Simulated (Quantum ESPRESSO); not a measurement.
Short convergence ladders for HfN (I4mm, 2 atoms in the cell)

```
CELL_PARAMETERS angstrom
      1.59007    -1.59007     2.24870
      1.59007     1.59007     2.24870
     -1.59007    -1.59007     2.24870
ATOMIC_POSITIONS crystal
  Hf 0.02224 0.98888 0.98888
  N  0.00000 0.50000 0.50000
```

Base method: PBEsol, PseudoDojo standard norm-conserving (PBESOL) pseudopotentials (plane waves; Quantum ESPRESSO 7.5).

Base settings: ecutwfc = 85 Ry; occupations = smearing; smearing = fd; degauss = 0.0073499 Ry; potentials = {Hf: Hf.upf, N: N.upf}; K_POINTS = automatic 9 9 9 0 0 0; conv_thr = 1e-09 Ry.

The count of work is k-points × plane waves × bands × iterations; it is no time. Core times come from one kind of shared machine, to one figure; runs under 30 s give none.

**Shifted k-point meshes**

On HfN (I4mm, 2 atoms in the cell): the same crystal, but in the fcc primitive cell with lattice vectors (0, 2.2487, 2.2487), (2.2487, 0, 2.2487) and (2.2487, 2.2487, 0) Å. The shifted meshes refer to these vectors, not to those above.

Only quantities that move along the ladder and can be compared are tabulated.

```tsv
K_POINTS	free energy less the last step's (meV/atom)	pressure (GPa)	largest difference of a force vector from the last step's (eV/Å)	count of work / last
automatic 2 2 2 1 1 1	78.87	2.34	0.029	0.018
automatic 4 4 4 1 1 1	27.20	1.02	0.008	0.097
automatic 6 6 6 1 1 1	-5.19	0.24	0.005	0.37
automatic 8 8 8 1 1 1	-5.35	0.26	0.002	0.86
automatic 9 9 9 1 1 1	0.00	0.38	0.000	1.0
```

Coarsest K_POINTS that holds the pressure within 1 GPa of the last step, with all finer ones: automatic 4 4 4 1 1 1, at 0.097 of the last step's count of work; the step before is off by 2.0 GPa.

Coarsest K_POINTS that holds the free energy within 2 meV/atom: not settled: the last two steps still differ by 5.4 meV/atom, over half the tolerance, so the ladder does not show it.

Coarsest K_POINTS that holds the forces within 0.02 eV/Å of the last step, with all finer ones: automatic 4 4 4 1 1 1, at 0.097 of the last step's count of work; the step before is off by 0.029 eV/Å.

**The k-point mesh at a smearing width of 0.3 eV**

In this ladder: degauss = 0.02205 Ry.

Only quantities that move along the ladder and can be compared are tabulated.

```csv
K_POINTS,free energy less the last step's (meV/atom),pressure (GPa),largest difference of a force vector from the last step's (eV/Å),count of work / last,core time / last (rough)
automatic 5 5 5 0 0 0,-15.44,0.64,0.022,0.063,–
automatic 8 8 8 0 0 0,0.67,1.00,0.002,0.18,0.2
automatic 11 11 11 0 0 0,0.25,0.96,0.000,0.50,0.4
automatic 14 14 14 0 0 0,0.00,0.95,0.000,1.0,1
```

Coarsest K_POINTS that holds the pressure within 0.1 GPa of the last step, with all finer ones: automatic 8 8 8 0 0 0, at 0.18 of the last step's count of work and about 0.2 of the last step's time; the step before is off by 0.31 GPa.

Coarsest K_POINTS that holds the forces within 0.01 eV/Å of the last step, with all finer ones: automatic 8 8 8 0 0 0, at 0.18 of the last step's count of work and about 0.2 of the last step's time; the step before is off by 0.022 eV/Å.

Coarsest K_POINTS that holds the free energy within 2 meV/atom of the last step, with all finer ones: automatic 8 8 8 0 0 0, at 0.18 of the last step's count of work and about 0.2 of the last step's time; the step before is off by 15 meV/atom.

**The SCF threshold**

The mesh stays at the base's, so the ladder's end is converged at best in this setting alone.

Only quantities that move along the ladder and can be compared are tabulated.

| conv_thr | free energy less the last step's (meV/atom) | count of work / last |
|---|---|---|
| 0.0073 Ry | 23.91 | 0.20 |
| 7.3e-05 Ry | 0.13 | 0.40 |
| 7.3e-07 Ry | 0.00 | 0.53 |
| 1e-09 Ry | 0.00 | 0.73 |
| 7.3e-14 Ry | 0.00 | 1.0 |

Coarsest conv_thr that holds the free energy within 1 meV/atom of the last step, with all finer ones: 7.3e-05 Ry, at 0.40 of the last step's count of work; the step before is off by 24 meV/atom.

On the base run: the starting cell has typed, rounded lattice constants, without a prior relaxation at this level. Its lattice was rescaled by up to half a per cent. The crystal is rock salt with the Hf atom moved a little off its site on purpose, which lowers the symmetry to I4mm.
